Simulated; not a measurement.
**Cs2NaBiF6, pressure series**

Take Cs₂NaBiF₆ (space group Fm-3m, No. 225) as the base.

```yaml
crystal:
  lattice:
    - [0.00000, 4.67612, 4.67612]
    - [4.67612, 0.00000, 4.67612]
    - [4.67612, 4.67612, 0.00000]
  atoms:
    - { symbol: Cs, position: [0.25000, 0.25000, 0.25000] }
    - { symbol: Cs, position: [0.75000, 0.75000, 0.75000] }
    - { symbol: Na, position: [0.50000, 0.50000, 0.50000] }
    - { symbol: Bi, position: [0.00000, 0.00000, 0.00000] }
    - { symbol: F, position: [0.24483, 0.24483, 0.75517] }
    - { symbol: F, position: [0.75517, 0.75517, 0.24483] }
    - { symbol: F, position: [0.75517, 0.24483, 0.24483] }
    - { symbol: F, position: [0.24483, 0.75517, 0.75517] }
    - { symbol: F, position: [0.24483, 0.75517, 0.24483] }
    - { symbol: F, position: [0.75517, 0.24483, 0.75517] }
```

Cell and atoms are relaxed at each pressure.

Levels (PAW): PBE (420 eV, scalar-relativistic without spin-orbit coupling); PBEsol (420 eV, no spin-orbit coupling).

The base cell above is that of PBE; each level relaxes its own structures.

```tsv
case	shift of the gap caused by the change, PBE	shift of the gap caused by the change, PBEsol
pressure −2 GPa	-0.10 eV	-0.04 eV
pressure −1 GPa	-0.04 eV	-0.01 eV
pressure 0.3 GPa	+0.01 eV	0.00 eV
pressure 0.7 GPa	+0.01 eV	(withheld)
pressure 1.5 GPa	+0.02 eV	-0.01 eV
pressure 3 GPa	+0.03 eV	(withheld)
pressure 5 GPa	+0.02 eV	-0.04 eV
pressure 7.5 GPa	0.00 eV	(withheld)
pressure 10 GPa	-0.02 eV	(withheld)
```

### Question
Some entries are withheld; estimate them.

### Answer

- pressure 0.7 GPa, shift of the gap caused by the change, PBEsol: 0.00 eV
- pressure 3 GPa, shift of the gap caused by the change, PBEsol: -0.02 eV
- pressure 7.5 GPa, shift of the gap caused by the change, PBEsol: -0.07 eV
- pressure 10 GPa, shift of the gap caused by the change, PBEsol: -0.09 eV

The two levels differ by at most about 0.07 eV. They disagree on the order of many pairs, among them pressure 10 GPa and pressure −2 GPa.

Spin-orbit coupling, missing from the scalar runs, can matter with Bi. Load acts through the strain it causes; cell and atoms are relaxed under it. Whether these cells are dynamically stable was not tested. Competing high-pressure phases were not computed.
